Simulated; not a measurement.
Take ZrO2 (space group Pca2_1, No. 29) as the base.

```
ZrO2
1.0
    5.25663     0.00000     0.00000
    0.00000     5.05013     0.00000
    0.00000     0.00000     5.07040
Zr O
4 8
Direct
  0.03136   0.26723   0.24730
  0.96864   0.73277   0.74730
  0.53136   0.73277   0.24730
  0.46864   0.26723   0.74730
  0.36719   0.07007   0.10870
  0.63281   0.92993   0.60870
  0.86719   0.92993   0.10870
  0.13281   0.07007   0.60870
  0.23208   0.53820   0.99999
  0.76792   0.46180   0.49999
  0.73208   0.46180   0.99999
  0.26792   0.53820   0.49999
```

Cartesian axes are those of the cell as printed.

The values are results of plane-wave PAW DFT at the PBEsol level (unnamed code 420 eV), no SOC, not measurements.

Strains are applied to the cell and any free atomic positions relax; under biaxial strain the out-of-plane vector relaxes too.

One change was made to it. Results:

| quantity | base | after |
|---|---|---|
| gap character | indirect, Γ → Y | indirect, Γ → k = (0.200, 0.400, 0.400) in the run's primitive reciprocal basis |
| band gap | 3.86 eV | 3.80 eV |
| valence-band top at Γ (three highest levels, from the VBM) | 0.00, -0.11, -0.25 eV | 0.00, -0.12, -0.28 eV |
| pressure (mean of the normal stresses, compression positive) | -0.01 GPa | -6.46 GPa |

Task: Which change produced these results?
A. uniaxial strain ε_zz = +5.85 %
B. isotropic strain +1.13 %
C. tensor shear ε_xz = −2.85 %
D. biaxial strain −0.79 %, plane normal [001], relaxed out of plane

Result: B, isotropic strain +1.13 %. For comparison, the valence-band top at Γ in the other runs: tensor shear ε_xz = −2.85 % gives 0.00, -0.13, -0.28 eV; biaxial strain −0.79 %, plane normal [001], relaxed out of plane gives 0.00, -0.08, -0.22 eV; uniaxial strain ε_zz = +5.85 % gives 0.00, -0.05, -0.25 eV.

Whether these cells are dynamically stable was not tested. This is not the structure that ZrO2 has at room temperature and ambient pressure. Labels are those of the standard path for the cell's own space group.
